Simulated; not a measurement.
The Bader charge of Ti in a series of structures.

Cell A: TiC (rock salt, Fm-3m), 2 atoms in the cell; spin state with PBE: run without spin, k-point mesh 14×14×14 on the run's own vectors.
```yaml
crystal:
  lattice:
    - [0.00000, 2.14533, 2.14533]
    - [2.14533, 0.00000, 2.14533]
    - [2.14533, 2.14533, 0.00000]
  atoms:
    - { symbol: Ti, position: [0.00000, 0.00000, 0.00000] }
    - { symbol: C, position: [0.50000, 0.50000, 0.50000] }
```

Cell B: TiO2 (rutile, P4₂/mnm), 6 atoms in the cell; spin state with PBE: run without spin, k-point mesh 12×8×8 on the run's own vectors.
```cif
data_O4Ti2
_chemical_formula_sum 'Ti2 O4'
_space_group_name_H-M_alt 'P 1'
_space_group_IT_number 1
_cell_length_a 2.95412
_cell_length_b 4.60806
_cell_length_c 4.60806
_cell_angle_alpha 90.000
_cell_angle_beta 90.000
_cell_angle_gamma 90.000
loop_
_space_group_symop_operation_xyz
  'x, y, z'
loop_
_atom_site_label
_atom_site_type_symbol
_atom_site_fract_x
_atom_site_fract_y
_atom_site_fract_z
_atom_site_occupancy
Ti1 Ti 0.00000 0.50000 0.50000 1
Ti2 Ti 0.50000 0.00000 0.00000 1
O1 O 0.50000 0.69562 0.69562 1
O2 O 0.50000 0.30438 0.30438 1
O3 O 0.00000 0.80438 0.19562 1
O4 O 0.00000 0.19562 0.80438 1
```

Computed with an electronic-structure code (plane waves, PAW), its PAW set soft_1, cutoff 420 eV. The structures are at rest with PBE+D3(BJ); other levels are single points on them. Neutral cells; Fermi-Dirac smearing of at most 0.05 eV in the solids, energies taken to zero width. The lattices are those relaxed with PBE+D3(BJ), so at other levels the solids can be strained. Cells are local rest points, mostly with their start's symmetry. A dispersion term ran beside these levels; it doesn't touch the electrons. Electrons of density maxima off the nuclei are shared among the atoms. Mean over the atoms, with the range where they differ; positive means electrons lost.

Give the Bader charge of Ti (e) at the level PBE, cell by cell.


```tsv
system	PBE
A	1.68
B	2.28
```

With PBE the value of B exceeds that of A by 0.6 e.

The program is a code for electronic structure.
